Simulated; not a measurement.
How far PBE and r2SCAN part for CoSi2, Co → Hg

Base system: CoSi₂ (space group Fm-3m, No. 225; a = 5.360 Å; non-magnetic).

(Cell as relaxed with PBE.)

Levels (PAW): PBE (420 eV, no SOC); r2SCAN (500 eV, spin-orbit coupling left out).

Each level relaxes its own structure.

| base | PBE | r2SCAN |
|---|---|---|
| volume per atom | 12.83 Å³ | 12.51 Å³ |
| lattice parameter a | 5.360 Å | 5.315 Å |
| band gap | zero | zero |

It is then changed as follows: Hg takes the place of Co on all its sites, then cell and atoms are relaxed.

```csv
quantity,PBE,r2SCAN
volume per atom,21.63 Å³,21.26 Å³
band gap,zero,zero
```

PBE's volume per atom lies 0.37 Å³ above r2SCAN's (1.8 %); the two agree on the band gap. Neither level is exact; r2SCAN is the comparison here, not a measurement.

Stability against distortions was not tested. As relaxed here, HgSi2 is a hypothetical phase, not in the database extracts checked. Seeded moments were not kept for the base. All final runs are without spin polarisation. An odd electron count without spin: CoSi2.
